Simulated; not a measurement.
BP under load (space group I-4m2), PBEsol with spin-orbit coupling, rigid bands. Condition of this run: biaxial stress xx = yy = 1 GPa (compression positive) (the target of the relaxation). Band gap 1.07 eV, N_c = 3.02e19 cm⁻³ and N_v = 1.83e19 cm⁻³ at 300 K, conductivity masses along x (a = (0.00, 2.25, 2.26) Å; b = (2.25, 0.00, 2.26) Å; c = (2.25, 2.25, 0.00) Å) of 0.387 mₑ (electrons) and 0.431 mₑ (holes). Take k_BT = 0.02585 eV.

Task: What built-in voltage has an abrupt junction with N_A = 1e16 and N_D = 1e17 cm⁻³, all dopants ionised?

Result: V_bi = E_g/e − (k_BT/e) ln(N_c N_v/(N_A N_D)) = 1.07 − 0.02585 × 13.22 = 0.73 V, for the computed gap.

Task: What thermal injection velocity √(2k_BT/πm) limits a ballistic channel along the direction named?

Result: 8.65e6 cm/s for electrons and 8.20e6 cm/s for holes, a ratio of √(m_h/m_e) = 1.06, for dilute carriers.

Task: A film of it is 5 nm thick, with its normal along the direction named. Estimate the confinement energies in an infinite well.

Result: ħ²π²/(2m t²) = 0.376 eV·nm²/(m/mₑ × t²) gives 38.9 meV for electrons and 34.9 meV for holes, so the gap would widen to about 1.14 eV. Finite barriers and nonparabolic bands lower this, and with several valleys or bands the heaviest mass along the normal sets the lowest level, not this average.

Rigid bands with the computed gap; masses take one relaxation time for all states.
